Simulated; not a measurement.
Consider BeTe in the zinc blende structure (space group F-43m, No. 216; a = 5.604 Å).

The other end (x = 1) is MgTe in the zinc blende structure (space group F-43m, No. 216): 33.36 Å³/atom, gap 2.35 eV.

Method: DFT with PBEsol, PAW potentials and a 420 eV plane-wave cutoff, no SOC.

Before the change:

| Property | Value |
|---|---|
| Electron mass | 1.4 mₑ along k, 0.25 mₑ across (at X) |
| Band gap | 1.84 eV |

Perturbation: Mg replaces 50.0 % of the Be, ordered in a cell of 8 atoms (starting symmetry I-42d) and fully relaxed.

Tabulated Pauling electronegativity and covalent radius: Be 1.57, 0.96 Å; Mg 1.31, 1.41 Å.

Starting cell:

```
CELL_PARAMETERS angstrom
      0.00000    -6.05018     0.00000
      0.00000     0.00000    -6.05018
      6.05018     3.02509     3.02509
ATOMIC_POSITIONS crystal
  Te 0.62500 0.62500 0.75000
  Te 0.12500 0.12500 0.75000
  Te 0.37500 0.87500 0.25000
  Te 0.87500 0.37500 0.25000
  Be 0.00000 0.00000 0.00000
  Mg 0.50000 0.50000 0.00000
  Be 0.75000 0.25000 0.50000
  Mg 0.25000 0.75000 0.50000
```

Problem. What does the calculation give for the mean first-shell distances, gap character, electron mass, band gap and deviation of the volume from the linear after the change?

Solution. The mean first-shell distances comes out as Be–Te 2.446 Å (end compound 2.427 Å), Mg–Te 2.783 Å (end compound 2.788 Å); the gap character (in this cell's own zone, which can be folded) amounts to direct at Γ; the electron mass changes from 1.4 mₑ along k, 0.25 mₑ across (at X) to 0.54 mₑ along c, 0.32 mₑ across (at Γ); the band gap goes up by 0.18 eV to 2.02 eV; the deviation of the volume from the linear (Vegard-type) interpolation is -2.0 %.

Each cell is one ordered arrangement of few atoms, which overstates ordering effects compared with a random alloy. With Te present, leaving out spin-orbit coupling can change the band edges. Effective masses come from finite differences of ±0.01 Å⁻¹. Along k means along the line from Γ to the band edge. Whether these cells are dynamically stable was not tested. Labels are those of the standard path for the cell's own space group.
